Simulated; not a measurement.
Structure of amorphous Al28O45Ga2 (periodic cell):

```
CELL_PARAMETERS angstrom
      9.29143     0.09893    -0.20984
      0.09893     9.59554     0.12544
     -0.20984     0.12544     9.25346
ATOMIC_POSITIONS crystal
  Al 0.35097 0.78299 0.92437
  Al 0.81546 0.87005 0.13267
  Al 0.48733 0.84795 0.24505
  Al 0.84587 0.03272 0.50395
  Al 0.04321 0.80845 0.44015
  Al 0.61235 0.34488 0.89790
  Al 0.16367 0.00851 0.72502
  Al 0.87026 0.12761 0.86015
  Al 0.66437 0.10035 0.09832
  Al 0.54137 0.87165 0.59879
  Al 0.16211 0.14529 0.99251
  Al 0.69340 0.32345 0.34878
  Al 0.14539 0.67579 0.72628
  Al 0.47732 0.11116 0.45841
  Al 0.18626 0.49077 0.00185
  Al 0.33332 0.38476 0.32751
  Al 0.47728 0.04035 0.83377
  Al 0.17640 0.84720 0.14143
  Al 0.49983 0.53047 0.14547
  Al 0.86208 0.38691 0.10795
  Al 0.97583 0.50344 0.42701
  Al 0.82117 0.71247 0.63621
  Al 0.28576 0.34554 0.77067
  Al 0.12409 0.26530 0.49106
  Al 0.53939 0.51408 0.61001
  Al 0.82021 0.32086 0.64925
  Al 0.96398 0.68617 0.97399
  Al 0.62850 0.68765 0.89277
  O  0.55766 0.16898 0.94838
  O  0.38425 0.47874 0.48916
  O  0.80359 0.02128 0.99977
  O  0.18034 0.69769 0.98623
  O  0.32035 0.20874 0.39924
  O  0.03840 0.94132 0.57554
  O  0.52374 0.37719 0.26898
  O  0.24783 0.82946 0.75523
  O  0.84322 0.44233 0.29553
  O  0.46788 0.63303 0.96876
  O  0.30717 0.48638 0.15736
  O  0.89498 0.93693 0.31990
  O  0.13570 0.41255 0.36795
  O  0.99206 0.80867 0.11268
  O  0.20629 0.20974 0.66101
  O  0.15377 0.03567 0.15352
  O  0.47924 0.39005 0.75914
  O  0.97637 0.16903 0.41833
  O  0.19760 0.78964 0.32462
  O  0.99059 0.50779 0.02950
  O  0.73508 0.87625 0.58786
  O  0.53252 0.85695 0.83559
  O  0.75528 0.23088 0.18385
  O  0.47205 0.70083 0.58548
  O  0.14899 0.65992 0.53880
  O  0.79194 0.30901 0.84389
  O  0.96176 0.70492 0.77642
  O  0.24148 0.30833 0.95430
  O  0.46624 0.92980 0.41281
  O  0.68844 0.60900 0.72985
  O  0.36220 0.86809 0.09574
  O  0.66328 0.14583 0.42622
  O  0.68088 0.40309 0.53781
  O  0.48726 0.05193 0.64534
  O  0.99235 0.23910 0.07199
  O  0.89624 0.67524 0.46485
  O  0.77227 0.72910 0.00821
  O  0.97822 0.39169 0.58624
  O  0.49868 0.66853 0.27941
  O  0.66409 0.46012 0.03562
  O  0.83115 0.13403 0.66660
  O  0.30027 0.05215 0.87937
  O  0.21045 0.51416 0.79855
  O  0.04443 0.06453 0.85807
  O  0.63542 0.93427 0.17617
  Ga 0.98418 0.11084 0.23073
  Ga 0.32862 0.66547 0.43808
```

Methods: PBE, scalar-relativistic without spin-orbit coupling; r2SCAN, scalar-relativistic without spin-orbit coupling; HSE06, scalar-relativistic without spin-orbit coupling. Neutral PBE cell, which sets geometry, pressure and energy: sampling: a 2×2×2 Γ-centred mesh; Fermi-Dirac width 0.02 eV; no spin polarisation. Exact exchange is cut at the faces of this 9 Å cell, which leaves hybrid gaps a finite-size error.

It comes from a melt-quench run on a machine-learned potential (CHGNet), relaxed afterwards by DFT. O atoms were pushed apart during the dynamics, to hinder bonds among them. The hot cell started wider than the set density and was brought back towards it in steps. It is the lowest in DFT energy of 2 quenches. It is a model cell: composition and starting density were chosen by hand, and all elements were melted together. No dispersion term was used. Cooling ran many orders faster than in experiment, which tends to leave more defects and strain. Values belong to this one cell and scatter from quench to quench. The volume was held where the preparation left it and the shape relaxed.

**Question.** Give the pressure, the energy against reference phases and the spacing of the highest filled and lowest empty levels.

**Answer.** 
- Pressure on a 2×2×2 Γ-centred mesh: 10.9 kbar
- Largest force and stress component on that mesh (the relaxation ran on the zone centre alone): 0.04 eV/Å and 1.1 GPa
- Energy relative to corundum + beta Ga2O3 (lowest mix at this level among the phases computed, not always the ambient ones): 0.165 eV/atom
- Level gap on a 2×2×2 Γ-centred mesh (PBE): 3.36 eV
- Level gap at the zone centre (PBE): 3.39 eV
- Level gap at the zone centre (r2SCAN): 4.01 eV
- Level gap at the zone centre (HSE06): 5.10 eV
- Distance between the nearest levels spread over more than a fifth of the atoms or a third of the atoms of their main element (six at least) (PBE, zone centre): 3.88 eV

**Question.** At PBE and the zone centre, how localised are the states just below and above the Fermi level (participation number: the atoms over which a state spreads)?

**Answer.** The highest filled state is spread over 7.5 atoms' worth, largest on O35, with weights by element (charge in smoothed Voronoi cells) O 0.95, Al 0.04, Ga 0.00. The lowest empty state is spread over 62.7 atoms' worth, largest on Ga74, with weights by element (charge in smoothed Voronoi cells) O 0.58, Al 0.35, Ga 0.08.

At PBE the levels at the filled edge of the gap are localised (band-tail or defect states), and the nearest spread-out levels lie 3.9 eV apart at the zone centre.

Cut-offs for bonds: Al-Al 2.66 Å, Al-O 2.26 Å, Al-Ga 2.67 Å, O-O 1.58 Å, O-Ga 2.26 Å, Ga-Ga 2.68 Å. Two cations that share two anions don't count as bonded, nor two that share one unless they lie closer than Al-Al 2.59 Å, Al-Ga 2.60 Å, Ga-Ga 2.61 Å.

Added carriers, by PBE, scalar-relativistic without spin-orbit coupling run with an electronic-structure code on the zone centre alone. Charged cells keep the cell fixed and stand in a uniform background, with no image correction, at a width of 0.01 eV; where the count is odd the moment is locked at 1 μB, unless the neutral cell bore moments. Each starts from the undistorted neutral geometry alone. PBE's self-interaction favours spread-out carriers, so it can miss traps that a hybrid finds.

**Question.** What happens at PBE when the cell takes an extra electron and the atoms relax?

**Answer.** Relaxation lowers the charged cell by 0.02 eV. The largest moves are O67 0.04 Å, Al9 0.03 Å, O40 0.03 Å, O47 0.02 Å. The level that holds the added charge spreads over 60.4 atoms' worth, most on Ga74 (weight 0.04): a carrier spread over the cell. No bond crosses its cut-off with a change of over 0.15 Å (metal-metal contacts aside). Made neutral again at that geometry, the cell lies +0.03 eV from the neutral start.

**Question.** What happens at PBE when the cell takes a hole and the atoms relax?

**Answer.** Relaxation lowers the charged cell by 0.18 eV. The largest moves are O33 0.30 Å, Al24 0.26 Å, O35 0.26 Å, O51 0.19 Å. The level that was emptied spreads over 3.6 atoms' worth, most on O35 (weight 0.45): a localised (trapped) carrier, which neighbours of that atom can share. Bonds broken: Al24-O33. Bonds formed: Al21-O53. Made neutral again at that geometry, the cell lies +0.93 eV from the neutral start.
